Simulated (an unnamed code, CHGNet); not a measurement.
# ZrSi2 (Cmcm, No. 63), enthalpy of formation

Reference value: -0.625 ± 0.02 eV/atom (measured, 298 K, copied from a table, unchecked, no zero-point or thermal correction; as tabulated in Wang et al. (2021), doi:10.1038/s41598-021-94550-5).

| level (code) | value (eV/atom) | difference (eV/atom) |
|---|---|---|
| CHGNet 0.3.0 | -0.699 | -0.074 |
| LDA (unnamed code) | -0.761 | -0.136 |
| PBE (unnamed code) | -0.665 | -0.040 |
| PBEsol (unnamed code) | -0.761 | -0.136 |
| r²SCAN (unnamed code) | -0.662 | -0.037 |
| HSE06 (unnamed code) | -0.706 | -0.081 |
| PBE0 (unnamed code) | -0.705 | -0.080 |

Once the reference is moved by up to 0.100 eV/atom (a margin picked here for doubts on the reference and the settings, and for temperature and zero-point motion) and values within 0.010 eV/atom count as equal, the nearest can be r²SCAN (-0.037 eV/atom), PBE (-0.040 eV/atom), CHGNet 0.3.0 (-0.074 eV/atom), PBE0 (-0.080 eV/atom) or HSE06 (-0.081 eV/atom).

The measured value isn't corrected to a static lattice, so vibrations enter the comparison.  CHGNet 0.3.0, LDA, PBE, PBEsol, r²SCAN, HSE06, PBE0: the relaxation could not lower the start's symmetry, so the cell can be a saddle point above a distorted one. CHGNet 0.3.0: the energies of CHGNet 0.3.0 can hold anion corrections fitted to measured formation enthalpies. Each level is taken at its own relaxed cell. Cutoffs and k meshes differ between the levels. The unnamed code's density-functional and Hartree–Fock values are scalar-relativistic unless marked +SOC, with PAW data made under PBE.

Machine-learned potentials (CHGNet 0.3.0) are trained on DFT data: a solid inside that data is no test of them.

Differences are worked out from the printed values.

The unnamed code is a first-principles code.
